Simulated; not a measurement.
The reference is CdS in the zinc blende structure (space group F-43m, No. 216; a = 5.927 Å). Axes: x, y, z lie along the cube axes.

Computed with PBE (plane waves to 420 eV, PAW, without spin-orbit coupling), earlier PAW set.

Strains are applied to the cell and any free atomic positions relax; under stress the whole cell relaxes.

One change was made to it. Results:

| quantity | base | after |
|---|---|---|
| band gap | 1.04 eV | 1.00 eV |
| energy relative to the base (free energy F) | 0 meV/atom | +4.3 meV/atom |

Q: Which change produced these results?
A) uniaxial stress, 1 GPa compression along z
B) strain tensor (xx, yy, zz, yz, xz, xy) = (−2.96, +1.21, −0.24, −0.79, +0.80, −0.24) %
C) uniaxial strain ε_xx = −5.45 %

A: B, strain tensor (xx, yy, zz, yz, xz, xy) = (−2.96, +1.21, −0.24, −0.79, +0.80, −0.24) %. For comparison, the band gap in the other runs: uniaxial stress, 1 GPa compression along z gives 0.95 eV; uniaxial strain ε_xx = −5.45 % gives 1.06 eV.

Stability under load was not tested beyond the relaxation.

The program is a quantum-chemistry and plane-wave code.
